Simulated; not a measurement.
Input:

```
ZrSe2
1.0
    3.73520     0.00000     0.00000
   -1.86760     3.23478     0.00000
    0.00000     0.00000     6.03072
Zr Se
1 2
Direct
  0.00000   0.00000   0.00000
  0.66667   0.33333   0.73491
  0.33333   0.66667   0.26509
```

Method: PBE+D3BJ with spin-orbit coupling, rigid bands (plane waves, PAW). Condition of this run: functional PBE, cell relaxed with it. Geometry: cell and atoms relaxed with PBE+d3bj.

Q: Is this a good metal at this level?

A: No. No gap shows, but r2SCAN opens one on the same cell, so the missing gap may be the functional's error (that test had no spin-orbit coupling). N(E_F) = 0.156 states/eV a cell at 300 K and the Drude plasma energy along the best axis is 0.59 eV, several times under that of a simple or noble metal.

Formula and space group known from diffraction (Crystallography Open Database), not checked to be the room-temperature form: ZrSe2 (P-3m1).
